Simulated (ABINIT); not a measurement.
σyy against uniaxial strain in antifluorite Be2C (space group 225): C12 (ABINIT, LDA)

```
CELL_PARAMETERS angstrom
      0.00000     2.13543     2.13543
      2.10340     0.00000     2.13543
      2.10340     2.13543     0.00000
ATOMIC_POSITIONS crystal
  Be 0.25000 0.25000 0.25000
  Be 0.75000 0.75000 0.75000
  C  0.00000 0.00000 0.00000
```

Method: LDA (PW92), norm-conserving pseudopotentials (PseudoDojo nc-sr-04 LDA standard) (plane waves; ABINIT). Settings: pseudos = [Be.upf, C.upf]; ecut = 1551 eV; ixc = 7; occopt = 3; tsmear = 0.00036749 Ha; ngkpt = 16 16 16; nshiftk = 1; shiftk = 0 0 0; potentials = PseudoDojo nc-sr-04 LDA standard; nband = 11; kptopt = 1; nstep = 100; tolvrs = 1e-11. The cell above is the first row's. The rows stretch one cube axis (x) by the strain ε and hold the other two. Stress is positive in tension. In all rows fractional positions and the k mesh are held.

```csv
ε (%),σyy (GPa)
-1.5,-0.371
-1.0,-0.230
-0.5,-0.102
0.0,0.013
0.5,0.117
1.0,0.208
1.5,0.287
2.0,?
```

Problem. Using a parabola, estimate the missing σyy at ε = 2.0 from the other rows, showing the fit.

Solution. Least squares gives σyy = 0.0135 + 0.21921·ε - 0.02462·ε². Residuals (row less fit): -0.0003, 0.0003, 0.0003, -0.0005, 0.0001, -0.0001, 0.0001; standard error 0.0004 (degrees of freedom: 4). The slope at ε = 0, 0.21921 GPa per cent, gives C12 ≈ 100 × 0.21921 = 22 GPa, for the static lattice. At the withheld row, σyy = 0.0135 + 0.21921 × 2.0 - 0.02462 × 2.0² = 0.3534 GPa. The calculation gives 0.356 GPa, 0.0026 GPa above the prediction (0.4 % of the range of σyy in the table). The row lies outside the fitted rows, so this is an extrapolation. From the scatter of the fitted rows alone, a prediction at this place has a standard error of 0.0007 GPa, so the miss is 3.9 times that.

Carrying the step between the two nearest rows on in a straight line would have given 0.366, off by 0.010; series whose last step already gives the withheld value aren't shown. The reference cell has the volume at which an earlier scan in this program and functional put its minimum by a fit. The runs keep the symmetry of the cell, so they don't test it for distortions. The unstrained cell stands at a pressure of -0.01 GPa, and the constants belong to that pressure. By symmetry this strain leaves no force on the atoms; the largest in the rows is 0.000 eV/Å. Cutoffs and mesh are single choices, not tested for convergence of this quantity. Series with a scatter that would blur these digits, or in which a gap closes, are not shown. Strain series were run only where this level's volume lies within 10 % of a first guess from the measured size.

Terms beyond the fitted order, or numerical noise in single rows, can give a miss of this size; the table doesn't tell which.
